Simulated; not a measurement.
Functionals compared on the (100) surface of rock-salt TaC, Ti on all Ta sites of the second plane (bottom of the slab: a bare face, its two planes held), in the program (plane waves, PAW). The structure was relaxed with PBE; the other rows are single points on it. Cutoff 420 eV (500 eV for r2SCAN).

Set-up: 12 atoms, 11.1 Å thick at the start; mesh 12x12x1; 0.1 eV smearing; dipole correction on; 4 atoms held, the rest relaxed; symmetry of the start imposed; no spin, no spin-orbit, no U. In PBE it is, or lies within 0.01 eV a 1x1 cell of, the lowest of the 2 structures of its composition computed so far; larger cells were not tried. These notes are the PBE run's.

```csv
functional,work function of the top face (eV),rough cost of the single point
PBE,3.64,–
RPBE,[?],roughly 30 core-seconds
r2SCAN,3.60,roughly 50 core-seconds
```

Q: Complete the blanks.

A: 
- RPBE, work function of the top face (eV): 3.47

The program is a first-principles code.
